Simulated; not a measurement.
# Element substitutions in SiS2

Take SiS2 in the 2H-MoS2 type structure (space group P6_3/mmc, No. 194; a = 3.1791 Å, c = 11.3153 Å) as the base. This is a hypothetical form: at ambient pressure, SiS2 consists of chains of edge-sharing SiS4 tetrahedra.

Each row replaces one element on all its sites; cell and atoms are relaxed.

Method: Kohn–Sham DFT with the PBEsol-D3(BJ) functional, run with PAW and 420 eV plane waves, without spin-orbit coupling.

Base values:

* **Density**: 3.09 g/cm³

**Question.** The aim is a density between 8.55 g/cm³ and 8.94 g/cm³. Which of these changes reaches it?
(A) Si → Pt
(B) Si → Pb
(C) Si → H

**Answer.** A, Si → Pt. It gives 8.75 g/cm³; Si → H gives 2.92 g/cm³; Si → Pb gives 6.95 g/cm³. Changes not listed may reach it too

Swap products start from the parent's structure and symmetry; they can be hypothetical, and stability was not tested.
